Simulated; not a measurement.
Amorphous silicon oxide (Si₂₄O₄₉), 73 atoms at 2.20 g/cm³, one PBE-relaxed geometry, zone centre. Methods: PBE, scalar-relativistic without spin-orbit coupling; r2SCAN, scalar-relativistic without spin-orbit coupling; HSE06, scalar-relativistic without spin-orbit coupling. Plane waves to 420 eV (r2SCAN 500 eV); exact exchange is cut at the cell's faces. The usual formal charges leave 2 holes over, so the level spacing at the Fermi energy parts defect or band states and needn't be the band gap. In the spin-polarised cell the level spacing at the Fermi energy can part levels of unlike spin. At PBE the levels at both edges of the gap are localised (band-tail or defect states). With all three functionals the cell holds local moments of opposite sign that cancel (total moment 0, absolute moment about 2 μB per cell), and the spacings belong to this spin state.

It comes from a melt-quench run on a machine-learned potential (CHGNet), relaxed afterwards by DFT. O atoms were pushed apart under 1.9 Å during the dynamics, to hinder bonds among them. The hot cell started wider than the set density and was brought back towards it in steps. It is the lowest in DFT energy of 2 quenches. It is a model cell: composition and starting density were chosen by hand, and all elements were melted together. No dispersion term was used. Its density started from a set value of 2.20 and ended at 2.20 g/cm³. The simulated quench (nominally 400 K/ps over its main leg) is rapid and tends to freeze in more defects than a deposited or slowly cooled glass has. Values belong to this one cell and scatter from quench to quench. The volume was held where the preparation left it, at a PBE pressure of -2.1 GPa (tension). Stress components on the final sampling reach 5.0 GPa.

The relaxation ran on the zone centre alone. At PBE the level spacing at the Fermi energy is 0.30 eV on a 2×2×2 Γ-centred mesh, and the spacing at the zone centre alone 0.30 eV.

### Question
What zone-centre spacing does r2SCAN give, roughly?

### Answer
0.72 eV (+0.43 eV against PBE).

### Question
What zone-centre spacing does HSE06 give, roughly?

### Answer
1.65 eV (+1.35 eV against PBE).

The highest filled and the lowest empty state spread over these numbers of atoms (participation numbers): PBE: 1.7 and 4.9; r2SCAN: 2.0 and 4.5; HSE06: 5.3 and 3.8.
